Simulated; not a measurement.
# What biaxial strain −0.98 %, plane normal [001], relaxed out of plane does to CsPbCl3

Take CsPbCl3 in the cubic perovskite structure (space group Pm-3m, No. 221; a = 5.7357 Å) as the base. Axes: x, y, z lie along the cube axes.

Now apply this change: compressive biaxial strain of 0.98 % in the plane normal to [001], as in epitaxy on a mismatched substrate; the out-of-plane cell vector and the atoms relax.

The values are results of Kohn–Sham DFT with the PBE functional, run with PAW and 420 eV plane waves, no spin-orbit coupling, earlier PAW set, not measurements. Settings: 6×6×6 k-points, 0.05 eV Fermi–Dirac smearing.

| quantity | base | changed | shift |
|---|---|---|---|
| volume per atom | 37.74 Å³ | 37.13 Å³ | -0.61 Å³ |
| shortest interatomic distance | 2.868 Å | 2.840 Å | -0.028 Å |
| energy relative to the base (free energy F) | 0 meV/atom | +1.3 meV/atom | +1.3 meV/atom |
| pressure (mean of the normal stresses, compression positive) | 0.00 GPa | 0.38 GPa | +0.38 GPa |
| band gap | 2.22 eV | 2.10 eV | -0.12 eV |
| gap character | – | direct at A | – |
| electron mass | – | 0.12 mₑ out of plane, 0.90 mₑ in plane (at R) | – |
| hole mass | 0.22 mₑ (at R) | 0.22 mₑ out of plane, 0.20 mₑ in plane (at R) | – |
| out-of-plane strain | – | +0.33 % | – |
| ratio −ε⊥/ε∥ | – | 0.34 | – |
| mean in-plane stress (compression positive) | – | +0.6 GPa | – |

Final structure (turned so that z lies along the plane normal):

```yaml
crystal:
  lattice:
    - [5.67944, 0.00000, 0.00000]
    - [0.00000, 5.67944, 0.00000]
    - [0.00000, 0.00000, 5.75484]
  atoms:
    - { symbol: Cs, position: [0.00000, 0.00000, 0.00000] }
    - { symbol: Pb, position: [0.50000, 0.50000, 0.50000] }
    - { symbol: Cl, position: [0.00000, 0.50000, 0.50000] }
    - { symbol: Cl, position: [0.50000, 0.50000, 0.00000] }
    - { symbol: Cl, position: [0.50000, 0.00000, 0.50000] }
```

With Pb present, leaving out spin-orbit coupling can change the band edges. Masses are band curvatures over ±0.01 Å⁻¹ around the edge. Stability against distortions was not tested. Many cubic perovskites are stable only at high temperature; tilts and polar distortions were not tested. This is not the structure that CsPbCl3 has at room temperature and ambient pressure. Labels are those of the standard path for the cell's own space group.
